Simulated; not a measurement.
## bcc Mo: the defect V_Mo+Nb_Mo

Computed with PBE, PAW (plane waves to 420 eV). Cell and caveats: 54-site cell; 4×4×4 shifted k-points; start: the Mo site; Mo 2.74 Å away; not converged in cell size; the relaxation kept the symmetry of the starting site; relaxed from one start, so a lower configuration may exist.

Neighbours after relaxation, in Å: of the emptied site: Nb 2.65, Mo 2.71, Mo 2.71, Mo 2.71, Mo 2.72, Mo 2.74, Mo 2.74, Mo 2.74 (the shell may go on); of the Nb atom: Mo 2.73, Mo 2.73, Mo 2.73, Mo 2.77, Mo 2.77, Mo 2.77, Mo 2.84.

Formation energies E_f are those of the neutral cell. Chemical conditions: host crystal and elements as references (Δμ(Mo) = 0.00 eV, Δμ(Nb) = 0.00 eV; Nb taken from its element, since no compound that bounds it was computed at this level; only phases computed here count, gases as isolated molecules at 0 K). Reference phases: Mo: bcc Mo, Nb: bcc Nb.

| charge | moment (μB) | point group | largest move off a lattice site (Å) | E_f, host crystal and elements as references (eV) |
|---|---|---|---|---|
| 0 | not spin-polarised | C3v | 0.09 | 2.61 |

Point groups are those of the whole cell at tolerances of 0.03 and 0.1 Å ("near" where only the looser one holds); none is given for unsettled states.

All states together cost about 40 core-minutes (a rough figure).
